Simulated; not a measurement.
# Response to strain in CrAs

Start from CrAs in the NiAs type structure (space group P6_3/mmc, No. 194; a = 3.575 Å, c = 5.520 Å; ferromagnetic; a cell from a computed database, its experimental status unchecked; relaxed with 0.1 eV smearing). Axes: x lies along a and z along c of the hexagonal cell.

Strains are applied to the cell and any free atomic positions relax; under biaxial strain the out-of-plane vector relaxes too.

Level of theory: DFT with PBEsol, PAW potentials and a 420 eV plane-wave cutoff, without spin-orbit coupling.

Notes on the quantities. energy relative to the base: free energy F.

| change | volume per atom | largest site moment | energy relative to the base |
|---|---|---|---|
| base | 15.28 Å³ | 2.14 μB | 0 meV/atom |
| biaxial strain −0.86 %, plane normal [001], relaxed out of plane | ? | 2.10 μB | – |
| uniaxial strain ε_xx = −2.57 % | 14.88 Å³ | 2.03 μB | +5.3 meV/atom |
| uniaxial strain ε_yy = −0.78 % | 15.16 Å³ | 2.11 μB | ? |
| uniaxial strain ε_zz = −5.77 % | 14.39 Å³ | ? | +38 meV/atom |
| tensor shear ε_xy = −3.88 % | 15.25 Å³ | 2.11 μB | ? |

What belongs in the blanks?


- biaxial strain −0.86 %, plane normal [001], relaxed out of plane, volume per atom: 15.11 Å³
- uniaxial strain ε_yy = −0.78 %, energy relative to the base: +0.5 meV/atom
- uniaxial strain ε_zz = −5.77 %, largest site moment: 1.87 μB
- tensor shear ε_xy = −3.88 %, energy relative to the base: +13 meV/atom

The magnetic state is the one reached from the starting moments; the real material's order can differ, and small cells can't hold many antiferromagnetic ones. Whether these cells are dynamically stable was not tested.
